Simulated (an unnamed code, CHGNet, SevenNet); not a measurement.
## 1T (CdI2-type) MgBr₂: properties by level of theory

```
level (code)     lattice parameter a (Å)  lattice parameter c (Å)
---------------  -----------------------  -----------------------
CHGNet 0.3.0                           ?                    6.430
CHGNet-r²SCAN                      3.868                    6.159
SevenNet-0                         3.892                        ?
SevenNet-l3i5                          ?                    7.181
PBE-D4 (unnamed code)                        ?                        ?
rVV10 (unnamed code)                     3.870                    6.223
```

**Question.** Complete the blanks.

**Answer.** 
- CHGNet 0.3.0, lattice parameter a (Å): 3.929
- SevenNet-0, lattice parameter c (Å): 7.485
- SevenNet-l3i5, lattice parameter a (Å): 3.883
- PBE-D4 (unnamed code), lattice parameter a (Å): 3.829
- PBE-D4 (unnamed code), lattice parameter c (Å): 6.324

Caveat: the unnamed code's density-functional and Hartree–Fock values are scalar-relativistic unless marked +SOC, with PAW data made under PBE.
